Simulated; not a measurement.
**Carrier properties of ZnS under load (space group Imm2)**

Consider the following.

```
ZnS
1.0
   -0.01370     2.66427     2.69492
    2.66427    -0.01370     2.69492
    2.65057     2.65057     0.00000
Zn S
1 1
Cartesian
  0.00000   0.00000  -0.00515
  1.32528   1.32528   1.35261
```

Computed with PBEsol with spin-orbit coupling, rigid bands (plane waves, PAW). Condition of this run: uniaxial stress along [110] of 1 GPa (compression positive) (the target of the relaxation). Cell: cell and atoms relaxed with PBEsol, then loaded as said.

The band gap comes out as 2.05 eV. The electron conductivity mass (300 K, dilute) is 0.180 mₑ and the hole conductivity mass (300 K, dilute) is 0.66 (x), 0.66 (y), 0.83 (z) mₑ. These hole masses come from the diagonal of the conductivity tensor along the Cartesian axes. Under this load x and y aren't principal axes: holes are much lighter along [110] than along [1-10]. The effective density of states N_c (300 K) is 1.9e18 cm⁻³ and the effective density of states N_v (300 K) comes out as 2.4e19 cm⁻³. The density-of-states mass, electrons is 0.176 mₑ and the density-of-states mass, holes is 0.96 mₑ. The Seebeck coefficient, n-type 1e19 cm⁻³, 300 K is -105 μV/K and the Seebeck coefficient, p-type 1e19 cm⁻³, 300 K is 350 μV/K. The best p-type power factor at 300 K for τ = 10 fs (best axis; densities from 1e16 to 1e21 cm⁻³ tried, whether or not they can be reached) is 15.8 μW/(cm·K²) at 3e20 cm⁻³.

Rigid bands; masses and Seebeck coefficients take one relaxation time τ for all states and one kind of carrier; polarons and phonon drag are left out.
